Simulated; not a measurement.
Zr3N4: response to strain

The reference is Zr₃N₄ (space group I-43d, No. 220; a = 6.783 Å). Axes: x, y, z lie along the cube axes.

Strains are applied to the cell and any free atomic positions relax; under biaxial strain the out-of-plane vector relaxes too; under stress the whole cell relaxes.

Levels (PAW): PBE (420 eV, no spin-orbit coupling); PBEsol (420 eV, no spin-orbit coupling).

The base cell above is that of PBE; each level relaxes its own structures.

```tsv
case	band gap, PBE	band gap, PBEsol
biaxial strain −4.66 %, plane normal [001], relaxed out of plane	0.59 eV	0.62 eV
biaxial strain +2.61 %, plane normal [001], relaxed out of plane	0.61 eV	0.38 eV
uniaxial strain ε_xx = +0.78 %	0.66 eV	(withheld)
uniaxial stress, 0.5 GPa compression along x	0.69 eV	(withheld)
```

Question: What belongs in the blanks?

Answer: 
- uniaxial strain ε_xx = +0.78 %, band gap, PBEsol: 0.69 eV
- uniaxial stress, 0.5 GPa compression along x, band gap, PBEsol: 0.74 eV

The two levels differ by at most about 0.22 eV. They disagree on the order of biaxial strain +2.61 %, plane normal [001], relaxed out of plane and biaxial strain −4.66 %, plane normal [001], relaxed out of plane.

Beyond what the load breaks, stability against distortions was not tested.
